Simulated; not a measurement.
Input and output of a self-consistent single point for the (110) slab of GaSb (cut from a parent of space group no. 216; 16 atoms in the cell) (unnamed code).

Method of the run: PBE, PAW files (plane waves; the unnamed code).

The change in words: vacuum of 6 angstrom (first run: 16 Å). Reference geometry:
```
CELL_PARAMETERS angstrom
      6.10346     0.00000     0.00000
      0.00000     8.63159     0.00000
      0.00000     0.00000    22.50950
ATOMIC_POSITIONS crystal
  Ga 0.00000 0.62500 0.45181
  Ga 0.50000 0.37500 0.35541
  Ga 0.50000 0.87500 0.35541
  Ga 0.00000 0.12500 0.45181
  Ga 0.00000 0.12500 0.64460
  Ga 0.50000 0.87500 0.54820
  Ga 0.50000 0.37500 0.54820
  Ga 0.00000 0.62500 0.64460
  Sb 0.75000 0.62500 0.35541
  Sb 0.25000 0.87500 0.45181
  Sb 0.25000 0.37500 0.45181
  Sb 0.75000 0.12500 0.35541
  Sb 0.75000 0.12500 0.54820
  Sb 0.25000 0.37500 0.64460
  Sb 0.25000 0.87500 0.64460
  Sb 0.75000 0.62500 0.54820
```

Reference input (self-consistent single point, DFT, PBE, plane waves, PAW files): basis.ecutwfc = 420 eV; kpoints.mp_grid.grid = 5 3 1; hamiltonian.xc = pbe; hamiltonian.pseudopotentials = {kind: paw} (the program's default PAW files); scf.occupations.method = fermi_dirac; scf.occupations.width = 0.136 eV. This run's input differs from it in these lines:

Unnamed-code input:
```diff
@@ -4,20 +4,20 @@
     - [0.000000, 8.631590, 0.000000]
-    - [0.000000, 0.000000, 22.509500]
+    - [0.000000, 0.000000, 12.509522]
   atoms:
-    - { symbol: Ga, position: [0.000000, 0.625000, 0.451805] }
-    - { symbol: Ga, position: [0.500000, 0.375000, 0.355405] }
-    - { symbol: Ga, position: [0.500000, 0.875000, 0.355405] }
-    - { symbol: Ga, position: [0.000000, 0.125000, 0.451805] }
-    - { symbol: Ga, position: [0.000000, 0.125000, 0.644595] }
-    - { symbol: Ga, position: [0.500000, 0.875000, 0.548200] }
-    - { symbol: Ga, position: [0.500000, 0.375000, 0.548200] }
-    - { symbol: Ga, position: [0.000000, 0.625000, 0.644595] }
-    - { symbol: Sb, position: [0.750000, 0.625000, 0.355405] }
-    - { symbol: Sb, position: [0.250000, 0.875000, 0.451805] }
-    - { symbol: Sb, position: [0.250000, 0.375000, 0.451805] }
-    - { symbol: Sb, position: [0.750000, 0.125000, 0.355405] }
-    - { symbol: Sb, position: [0.750000, 0.125000, 0.548200] }
-    - { symbol: Sb, position: [0.250000, 0.375000, 0.644595] }
-    - { symbol: Sb, position: [0.250000, 0.875000, 0.644595] }
-    - { symbol: Sb, position: [0.750000, 0.625000, 0.548200] }
+    - { symbol: Ga, position: [0.000000, 0.625000, 0.413278] }
+    - { symbol: Ga, position: [0.500000, 0.375000, 0.239817] }
+    - { symbol: Ga, position: [0.500000, 0.875000, 0.239817] }
+    - { symbol: Ga, position: [0.000000, 0.125000, 0.413278] }
+    - { symbol: Ga, position: [0.000000, 0.125000, 0.760183] }
+    - { symbol: Ga, position: [0.500000, 0.875000, 0.586731] }
+    - { symbol: Ga, position: [0.500000, 0.375000, 0.586731] }
+    - { symbol: Ga, position: [0.000000, 0.625000, 0.760183] }
+    - { symbol: Sb, position: [0.750000, 0.625000, 0.239817] }
+    - { symbol: Sb, position: [0.250000, 0.875000, 0.413278] }
+    - { symbol: Sb, position: [0.250000, 0.375000, 0.413278] }
+    - { symbol: Sb, position: [0.750000, 0.125000, 0.239817] }
+    - { symbol: Sb, position: [0.750000, 0.125000, 0.586731] }
+    - { symbol: Sb, position: [0.250000, 0.375000, 0.760183] }
+    - { symbol: Sb, position: [0.250000, 0.875000, 0.760183] }
+    - { symbol: Sb, position: [0.750000, 0.625000, 0.586731] }
 basis:
```

The program printed (abridged):

```
SCF iter   1: F=—  HF=-82139.081709 eV  |F-HF|=—  |Δ(HF+E_count)|=         —  Δρ=2.31e-2  dr2=4.89e0  ethr=3.10e-3  ⟨swp⟩=6.5  Hψ=3218  notcnv=0  defer=4
all-band conjugate gradients solve this SCF's bands
preconditioner: auto → LDOS
SCF iter   2: F=—  HF=-82138.897017 eV  |F-HF|=—  |Δ(HF+E_count)|=   1.85e-1  Δρ=1.13e-2  dr2=2.40e0  ethr=2.18e-3  ⟨swp⟩=3.3  Hψ=1633  notcnv=0  defer=22
   [... lines left out ...]
SCF iter   7: F=—  HF=-82138.237981 eV  |F-HF|=—  |Δ(HF+E_count)|=   1.37e-4  Δρ=2.46e-5  dr2=7.44e-6  ethr=2.92e-8  ⟨swp⟩=2.0  Hψ=1396  notcnv=0  defer=22
SCF iter   8: F=—  HF=-82138.237986 eV  |F-HF|=—  |Δ(HF+E_count)|=   4.84e-6  Δρ=7.38e-6  dr2=5.65e-7  ethr=3.32e-9  ⟨swp⟩=2.0  Hψ=1262  notcnv=0  defer=22
SCF iter   9: F=—  HF=-82138.237986 eV  |F-HF|=—  |Δ(HF+E_count)|=   1.58e-7  Δρ=3.83e-6  dr2=8.99e-8  ethr=4.46e-11  ⟨swp⟩=13.7  Hψ=4218  notcnv=0
SCF iter  10: F=-82138.237986 eV  HF=-82138.237986 eV  |F-HF|=1.92e-9  |Δ(HF+E_count)|=   3.27e-8  Δρ=1.07e-6  dr2=1.14e-8  ethr=4.01e-11  ⟨swp⟩=4.0  Hψ=2646  notcnv=0
SCF 1 converged in 10 iterations: F = -82138.237986 eV  dr2 = 1.14e-8
Free energy (F): -82138.237986 eV
Internal energy: -82137.875947 eV  (E = F + TS)
E sigma→0 (E₀):  -82138.056967 eV
Entropy (-TS):   -0.362039 eV (-22.627 meV/atom)
Fermi energy:    3.973009 eV
--- Forces (eV/Å), atoms counted from 1 ---
  atom   1  Ga    -0.13673498     0.00000000     0.01542064
  atom   2  Ga     0.35867940    -0.00000000     0.62949949
  atom   3  Ga     0.35867940    -0.00000000     0.62949949
  atom   4  Ga    -0.13673498     0.00000000     0.01542064
  atom   5  Ga     0.35867940    -0.00000000    -0.62949949
  atom   6  Ga    -0.13673498     0.00000000    -0.01542064
  atom   7  Ga    -0.13673498     0.00000000    -0.01542064
  atom   8  Ga     0.35867940    -0.00000000    -0.62949949
   [... lines left out ...]
  atom  16  Sb    -0.32842761     0.00000000     0.39434792
--- Stress (GPa, compression-positive) ---
        0.918423      -0.000000       0.000000
       -0.000000       1.368590       0.000000
        0.000000       0.000000       1.561987
  P = ⅓ Tr σ = 1.2830 GPa (12.830 kbar)
  The stress holds the Pulay correction. Without it, at fixed plane waves, as pw.x and ABINIT print it: P = 1.2669 GPa
```

The run converged in 10 iterations. Against the reference run the free energy is nearly the same (within 1 meV/atom) and the largest force goes from 0.957 to 0.978 eV/Å.

The starting cell comes from a database of computed structures (which also holds hypothetical and non-ambient phases and stackings), without a prior relaxation at this level. The slab is cut from that crystal, and its faces are unrelaxed. Its lattice was rescaled in the plane by a random factor within 2.5 % of one. Spin-orbit coupling is off.
